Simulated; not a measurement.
The starting structures come from a database of crystals and need not be the phases stable at ambient conditions.

 Where the default PAW files enter, the runs use the earlier of the program's two default sets.

Given:

```yaml
crystal:
  lattice:
    - [5.03775, 0.00000, 0.00000]
    - [0.00000, 5.20238, 0.00000]
    - [0.00000, 0.00000, 9.97217]
  atoms:
    - { symbol: Hf, position: [0.24559, 0.46490, 0.11542] }
    - { symbol: Hf, position: [0.75441, 0.53510, 0.88458] }
    - { symbol: Hf, position: [0.25441, 0.96490, 0.88458] }
    - { symbol: Hf, position: [0.74559, 0.03510, 0.11542] }
    - { symbol: Hf, position: [0.74559, 0.53510, 0.38458] }
    - { symbol: Hf, position: [0.25441, 0.46490, 0.61542] }
    - { symbol: Hf, position: [0.75441, 0.03510, 0.61542] }
    - { symbol: Hf, position: [0.24559, 0.96490, 0.38458] }
    - { symbol: O, position: [0.00244, 0.26133, 0.47714] }
    - { symbol: O, position: [0.99756, 0.73867, 0.52286] }
    - { symbol: O, position: [0.49756, 0.76133, 0.52286] }
    - { symbol: O, position: [0.50244, 0.23867, 0.47714] }
    - { symbol: O, position: [0.50244, 0.73867, 0.02286] }
    - { symbol: O, position: [0.49756, 0.26133, 0.97714] }
    - { symbol: O, position: [0.99756, 0.23867, 0.97714] }
    - { symbol: O, position: [0.00244, 0.76133, 0.02286] }
    - { symbol: O, position: [0.37420, 0.62649, 0.28946] }
    - { symbol: O, position: [0.62580, 0.37351, 0.71054] }
    - { symbol: O, position: [0.12580, 0.12649, 0.71054] }
    - { symbol: O, position: [0.87420, 0.87351, 0.28946] }
    - { symbol: O, position: [0.87420, 0.37351, 0.21054] }
    - { symbol: O, position: [0.12580, 0.62649, 0.78946] }
    - { symbol: O, position: [0.62580, 0.87351, 0.78946] }
    - { symbol: O, position: [0.37420, 0.12649, 0.21054] }
```

Space group of this cell: Pbca. The cell is taken as given; by r2SCAN its mean pressure is 4.1 GPa.

All values below come from r2SCAN (plane waves, PAW).

The current runs along the normal of the first two printed vectors; no spin-orbit coupling. Scaled by the factor s: the length along the current (ions clamped). Meshes 6×6×4 and 6×6 across the current in all rows.

| s | mean pressure (GPa) | slowest mid-gap decay constant κ (1/Å) |
|---|---|---|
| 0.97 | 13.6 | ? |
| 1.00 | 4.1 | 0.386 |
| 1.03 | -4.0 | 0.374 |

### Question
Take the slope of the slowest mid-gap decay constant κ against ln s from the two given rows, extrapolate to s = 0.97, and say what the run there gives.

### Answer
Slope = (0.374 − 0.386) / ln 1.03 = -0.406 1/Å. The line gives 0.386 + (-0.406) × ln 0.97 = 0.398 1/Å. The run gives 0.396 1/Å, 0.002 1/Å under the line, 19 % of the predicted step.
